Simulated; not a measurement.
For HfO₂ (Fm-3m, No. 225, 3 atoms in the cell; start COD 9009016; high-temperature phase), PBE-D3(BJ) (plane waves, PAW) gives:

- lattice constant a: 5.073 Å
- cohesive energy: 7.83 eV/atom

**Question.** What does r²SCAN+rVV10 (PAW) give for the same quantities?

**Answer.** 
- lattice constant a: 5.047 Å (falls by 0.5 %)
- cohesive energy: 7.92 eV/atom (increases by 0.09 eV/atom)

Changes are worked out from the printed values.

Unless a cell is named, each level is at its own relaxed cell (PBE-D3(BJ) 10.88, r²SCAN+rVV10 10.71 Å³/atom).

Levels without +SOC leave out spin–orbit coupling, which shifts energies and cells of such heavy elements.

Caveats: the relaxation could not lower the start's symmetry, so the cell can be a saddle point above a distorted one (PBE-D3(BJ), r²SCAN+rVV10). The program's density-functional and Hartree–Fock values are scalar-relativistic unless marked +SOC, with PAW data made under PBE.
